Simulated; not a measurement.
# Stackings of Zr-slab on MoSSe

Shifts are of the upper layer in fractions of its own cell; each row is held in its registry by symmetry or ends near it. The vacuum step is the top level less the bottom one. Sheets (MoSSe trigonal-prismatic (1H); the planes next to the gap being Se below and Zr above; layers strained to one cell).

Methods: PBE+D3(BJ) (plane waves to 420 eV, PAW); PBE (plane waves to 420 eV, PAW); r2SCAN (plane waves to 500 eV, PAW). Geometries and values that name no level are of the first. Scalar-relativistic, without spin–orbit coupling; the runs are not spin-polarised. A dipole correction is on.

| registry and contact | space group | spacing (Å) | energy over the lowest (meV/Å²) | vacuum step (eV) |
|---|---|---|---|---|
| antiparallel, shifted by (1/3,2/3), started at 2.9 Å; facing atoms over hollows or bridges | P3m1 | 2.27 | 38.5 | -0.93 |
| antiparallel, shifted by (2/3,1/3), started at 2.9 Å; facing atoms over hollows or bridges | P3m1 | 2.00 | 8.8 | -0.69 |
| parallel, no shift, started at 2.9 Å; facing atoms over hollows or bridges | P3m1 | 2.03 | 0.0 | -0.63 |
| parallel, shifted by (1/3,2/3), started at 2.9 Å; facing Zr atop Se | P3m1 | ___ | ___ | -0.95 |
| parallel, shifted by (2/3,1/3), started at 2.9 Å; facing atoms over hollows or bridges | P3m1 | 2.22 | 40.5 | -0.92 |

Question: What belongs in the gaps?

Answer: 
- parallel, shifted by (1/3,2/3), started at 2.9 Å; facing Zr atop Se, energy over the lowest (meV/Å²): 43.4
- parallel, shifted by (1/3,2/3), started at 2.9 Å; facing Zr atop Se, spacing (Å): 2.75
